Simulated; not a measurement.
For NbSi2 (P6₄22, No. 181), PBEsol (plane waves, PAW) gives:

lattice constant a: 4.770 Å
lattice parameter c: 6.570 Å

**Question.** What does r²SCAN (plane waves, PAW) give for the same quantities?

**Answer.** 
- lattice constant a: 4.796 Å (grows by 0.5 %)
- lattice parameter c: 6.580 Å (rises by 0.2 %)

Changes are worked out from the printed values.

Unless a cell is named, each level is at its own relaxed cell (PBEsol 14.38, r²SCAN 14.56 Å³/atom).

The program's density-functional and Hartree–Fock values are scalar-relativistic unless marked +SOC, with PAW data made under PBE.
